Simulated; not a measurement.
Adsorption energy and surface dipole of O on the 1x1 (100) surface of rock-salt LiF (cut with top plane F + Li), one in a 2x2 cell, started at the site 'top F', worked from the runs' numbers; total energies count from the potentials' own zero.

Host crystal: rock-salt LiF, with a band gap (PBE, scalar-relativistic without spin-orbit coupling).

All values below come from PBE (plane waves to 420 eV, PAW).

Slab: 33 atoms, 6.1 Å thick at the start under the adsorbate (thin: gaps and levels are the slab's own); k 4x4x1, smearing 0.01 eV, dipole-corrected; 16 atoms held, the rest relaxed; symmetry of the start imposed; spin-polarised, no spin-orbit, no U, no dispersion correction. The starting moment vanished. It is one chosen start, not shown to be the lowest state of the adsorbate.

| quantity | value |
|---|---|
| slab with the adsorbate | -16819.370 eV |
| clean slab, same cell and mesh | -16257.507 eV |
| reference, ½ O2(g) | -564.968 eV |
| area of the cell | 33.10 Å² |
| change of the step from the bottom to the top vacuum level | 0.725 eV |

Q: What is the adsorption energy against this reference?

A: E(slab + adsorbate) − E(slab) − E(reference) = 3.11 eV, so in this state the adsorbate is less stable than in the reference, at a coverage of 3.02 a nm².

Q: What dipole does adsorption add to the slab along the outward normal (Helmholtz relation, ε₀ = 0.005526 e/(V·Å))?

A: p = −ε₀·A·ΔV = -0.133 e·Å = -0.64 D; its negative end points to the vacuum, which raises the vacuum level.
